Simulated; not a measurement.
# Ga(P,As,Sb) alloys, zinc blende start, 16-atom cells

Cells and atoms relaxed. Order is of the mixed sites (0 random, negative unlike neighbours favoured); cells of high symmetry are ordered arrangements. Sheared cells and those that changed their type are left out. Enthalpies are against end members in the zinc blende type.

Level of theory: PBE (plane waves to 420 eV, PAW). Spin–orbit coupling is left out; with elements this heavy it can move edges by tenths of an eV.

```
site fractions                   space group  order in the first shell  volume (Å³/atom)  mixing enthalpy (meV a site of the first mixed sublattice)  PBE gap (eV)
-------------------------------  -----------  ------------------------  ----------------  ----------------------------------------------------------  ------------
(1) P 0.125, As 0.625, Sb 0.250         Imm2                     -0.18             24.89                                                          73          0.16
(2) P 0.250, As 0.500, Sb 0.250           P1                     -0.13                 ?                                                          89          0.16
(3) P 0.375, As 0.250, Sb 0.375           Cm                     -0.14             24.86                                                         124          0.03
(4) P 0.375, As 0.500, Sb 0.125           Cm                     -0.12             23.35                                                          69          0.11
(5) P 0.375, As 0.500, Sb 0.125           Cm                     -0.12             23.35                                                          69          0.11
(6) P 0.375, As 0.500, Sb 0.125          R3m                     -0.05             23.32                                                          66          0.16
(7) P 0.375, As 0.500, Sb 0.125        I-4m2                     -0.26             23.32                                                          67          0.15
(8) P 0.375, As 0.500, Sb 0.125           Cm                     -0.12             23.35                                                          69          0.11
```

Question: What belongs in the gaps?

Answer: 
- (2) P 0.250, As 0.500, Sb 0.250, volume (Å³/atom): 24.50
